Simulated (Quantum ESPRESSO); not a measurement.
Output of a Quantum ESPRESSO run (abridged):

```
     Message from routine setup:
     using ibrav=0 with symmetry is DISCOURAGED, use correct ibrav instead
     G-vector sticks info
     --------------------
     sticks:   dense  smooth     PW     G-vecs:    dense   smooth      PW
     Sum        1999    1593    473                72107    51515    8143

     bravais-lattice index     =            0
     lattice parameter (alat)  =      11.6870  a.u.
     unit-cell volume          =    1078.8907 (a.u.)^3
     number of atoms/cell      =            6
     number of atomic types    =            3
     number of electrons       =        80.00
     number of Kohn-Sham states=           48
     kinetic-energy cutoff     =      50.0000  Ry
     charge density cutoff     =     250.0000  Ry
     scf convergence threshold =      1.0E-10
     mixing beta               =       0.7000
     number of iterations used =            8  plain     mixing
     Exchange-correlation= SLA  PW   PSX  PSC
                           (   1   4  10   8   0   0   0)

     crystal axes: (cart. coord. in units of alat)
               a(1) = (   0.916611  -0.399780   0.000000 )
               a(2) = (   0.916611   0.399780   0.000000 )
               a(3) = (  -0.874057   0.000000   0.922207 )

     reciprocal axes: (cart. coord. in units 2 pi/alat)
               b(1) = (  0.545488 -1.250687  0.517007 )
               b(2) = (  0.545488  1.250687  0.517007 )
               b(3) = ( -0.000000  0.000000  1.084355 )

     ./ba_pbesol_v1.uspp.F.UPF
     Pseudo is Ultrasoft + core correction, Zval = 10.0
     Using radial grid of  907 points,  7 beta functions with:
     Q(r) pseudized with  6 coefficients,  rinner =    1.700   1.700   1.700
                                                       1.700   1.700   1.700
                                                       1.700

     ./al_pbesol_v1.uspp.F.UPF
     Pseudo is Ultrasoft + core correction, Zval =  3.0
     Using radial grid of  893 points,  3 beta functions with:
     Q(r) pseudized with  8 coefficients,  rinner =    0.900   0.900   0.900
                                                       0.900   0.900

     ./ga_pbesol_v1.4.uspp.F.UPF
     Pseudo is Ultrasoft + core correction, Zval = 19.0
     Using radial grid of  871 points,  6 beta functions with:
     Q(r) pseudized with  8 coefficients,  rinner =    1.250   1.250   1.250
                                                       1.250   1.250

     atomic species   valence    mass     pseudopotential
     Ba               10.00   137.32700     Ba( 1.00)
     Al                3.00    26.98150     Al( 1.00)
     Ga               19.00    69.72300     Ga( 1.00)

      2 Sym. Ops. (no inversion) found

   Cartesian axes

     site n.     atom                  positions (alat units)
         1        Ba     tau(   1) = (   1.2080697   0.0000000   0.1758834  )
         2        Ba     tau(   2) = (  -0.2480544   0.0000000   0.7464714  )
         3        Al     tau(   3) = (   0.6930193   0.0000000   0.3847080  )
         4        Ga     tau(   4) = (   0.2677245   0.0000000   0.5373425  )
         5        Ga     tau(   5) = (  -0.0673356   0.0000000   0.2182772  )
         6        Ga     tau(   6) = (   1.0240635   0.0000000   0.7039485  )

     number of k points=    17  Marzari-Vanderbilt smearing, width (Ry)=  0.0100
                       cart. coord. in units 2pi/alat
        k(    1) = (   0.0000000   0.0000000   0.0000000), wk =   0.0416667
        k(    2) = (   0.0000000   0.0000000   0.3614517), wk =   0.0833333
        k(    3) = (   0.1363719   0.3126718   0.1292516), wk =   0.1666667
   [... 14 lines left out ...]

     Dense  grid:    72107 G-vectors     FFT dimensions: (  60,  60,  75)

     Smooth grid:    51515 G-vectors     FFT dimensions: (  54,  54,  72)

     Initial potential from superposition of free atoms

     starting charge      76.9700, renormalised to      80.0000

     negative rho (up, down):  2.005E-01 0.000E+00

     Self-consistent Calculation

     iteration #  1     ecut=    50.00 Ry     beta= 0.70
     Davidson diagonalization with overlap
     ethr =  1.00E-02,  avg # of iterations =  2.8

     negative rho (up, down):  1.731E-01 0.000E+00

     total energy              =   -1382.37546841 Ry
     estimated scf accuracy    <      15.23405115 Ry

     iteration #  2     ecut=    50.00 Ry     beta= 0.70
     Davidson diagonalization with overlap
     ethr =  1.00E-02,  avg # of iterations =  3.0

     negative rho (up, down):  1.727E-01 0.000E+00

     total energy              =   -1390.15759491 Ry
     estimated scf accuracy    <      16.55931619 Ry

     iteration #  3     ecut=    50.00 Ry     beta= 0.70
     Davidson diagonalization with overlap
     ethr =  1.00E-02,  avg # of iterations =  2.0

     negative rho (up, down):  1.735E-01 0.000E+00

     total energy              =   -1392.15158300 Ry
     estimated scf accuracy    <       1.07458170 Ry

   [... 9 blocks of this kind left out ...]

     iteration # 13     ecut=    50.00 Ry     beta= 0.70
     Davidson diagonalization with overlap
     ethr =  1.87E-12,  avg # of iterations =  4.8

     negative rho (up, down):  1.729E-01 0.000E+00

     total energy              =   -1392.18024414 Ry
     estimated scf accuracy    <          6.5E-10 Ry

     iteration # 14     ecut=    50.00 Ry     beta= 0.70
     Davidson diagonalization with overlap
     ethr =  8.15E-13,  avg # of iterations =  2.1

     negative rho (up, down):  1.729E-01 0.000E+00

     End of self-consistent calculation

          k = 0.0000 0.0000 0.0000 (  6419 PWs)   bands (ev):

   -84.6101 -84.6076 -84.6046 -84.5913 -84.5897 -84.5798 -84.5728 -84.5705
   -84.5679 -18.6112 -18.5006  -5.2122  -5.2110  -5.1940  -5.1785  -5.1655
    -5.1357  -5.1230  -5.1102  -5.0874  -5.0835  -5.0817  -5.0585  -5.0269
    -5.0253  -5.0052  -4.2008  -3.9778  -3.8639  -3.6934  -3.6589  -3.6473
     1.0393   3.7233   5.1670   6.2406   7.3788   7.6919   7.7489   8.5772
     9.0336  11.0277  11.1570  11.3517  11.5176  11.5347  13.2229  13.6360

          k = 0.0000 0.0000 0.3615 (  6447 PWs)   bands (ev):

   -84.6101 -84.6076 -84.6046 -84.5913 -84.5898 -84.5798 -84.5728 -84.5705
   -84.5679 -18.5990 -18.5123  -5.2159  -5.2017  -5.1994  -5.1798  -5.1549
    -5.1345  -5.1243  -5.1217  -5.0958  -5.0922  -5.0580  -5.0469  -5.0310
    -5.0173  -5.0087  -4.1660  -3.9875  -3.8831  -3.7807  -3.7157  -3.6462
     1.6290   3.0519   5.3835   6.2524   7.6167   7.8737   8.5375   8.5639
     9.1778  10.0818  10.6885  11.1929  11.7253  11.9267  12.0372  12.5000

   [... 15 blocks of this kind left out ...]

     the Fermi energy is     9.2369 ev

!    total energy              =   -1392.18024414 Ry
     estimated scf accuracy    <          5.2E-11 Ry
     smearing contrib. (-TS)   =       0.00061242 Ry
     internal energy E=F+TS    =   -1392.18085656 Ry

     The total energy is F=E-TS. E is the sum of the following terms:
     one-electron contribution =   -1279.20428003 Ry
     hartree contribution      =     668.86780898 Ry
     xc contribution           =    -203.33361540 Ry
     ewald contribution        =    -578.51077012 Ry

     convergence has been achieved in  14 iterations

     negative rho (up, down):  1.729E-01 0.000E+00

     Forces acting on atoms (cartesian axes, Ry/au):

     atom    1 type  1   force =    -0.00380391    0.00000000    0.00335547
     atom    2 type  1   force =     0.00378379    0.00000000   -0.00326287
     atom    3 type  2   force =     0.00026056    0.00000000    0.00215787
     atom    4 type  3   force =     0.00036161    0.00000000   -0.00179357
     atom    5 type  3   force =     0.00119395    0.00000000   -0.00050179
     atom    6 type  3   force =    -0.00179600    0.00000000    0.00004488

     Total force =     0.007979     Total SCF correction =     0.000034

     negative rho (up, down):  1.729E-01 0.000E+00
          total   stress  (Ry/bohr**3)                   (kbar)     P=      -23.89
  -0.00016580   0.00000000  -0.00000067          -24.39        0.00       -0.10
  -0.00000000  -0.00017332   0.00000000           -0.00      -25.50        0.00
  -0.00000067   0.00000000  -0.00014809           -0.10        0.00      -21.78

   JOB DONE.
```

Task: Write an input that gives this output.

Result: Other spellings and defaults could give the same log, and not every line can be read from it. The input that was run (DFT, PBEsol, plane waves, GBRV 1.5 ultrasoft (PBESOL) pseudopotentials):

```fortran
&CONTROL
  calculation = 'scf',
  prefix = 'ba2alga3',
  outdir = './tmp/',
  pseudo_dir = './',
  tprnfor = .true.,
  tstress = .true.,
/
&SYSTEM
  ibrav = 0,
  nat = 6,
  ntyp = 3,
  ecutwfc = 50,
  ecutrho = 250,
  occupations = 'smearing',
  smearing = 'cold',
  degauss = 0.0099958,
/
&ELECTRONS
  conv_thr = 1.0d-10,
/
ATOMIC_SPECIES
Ba   137.3270  ba_pbesol_v1.uspp.F.UPF
Al    26.9815  al_pbesol_v1.uspp.F.UPF
Ga    69.7230  ga_pbesol_v1.4.uspp.F.UPF
CELL_PARAMETERS {angstrom}
   5.6687900000    -2.4724450000     0.0000000000
   5.6687900000     2.4724450000     0.0000000000
  -5.4056130000     0.0000000000     5.7034000000
ATOMIC_POSITIONS {crystal}
Ba    0.7499200000    0.7499200000    0.1907200000
Ba    0.2506200000    0.2506200000    0.8094400000
Al    0.5769300000    0.5769300000    0.4171600000
Ga    0.4238500000    0.4238500000    0.5826700000
Ga    0.0761200000    0.0761200000    0.2366900000
Ga    0.9225600000    0.9225600000    0.7633300000
K_POINTS {automatic}
4 4 3  0 0 0
```

The starting cell comes from a database of computed structures (which also holds hypothetical and non-ambient phases and stackings), without a prior relaxation at this level.
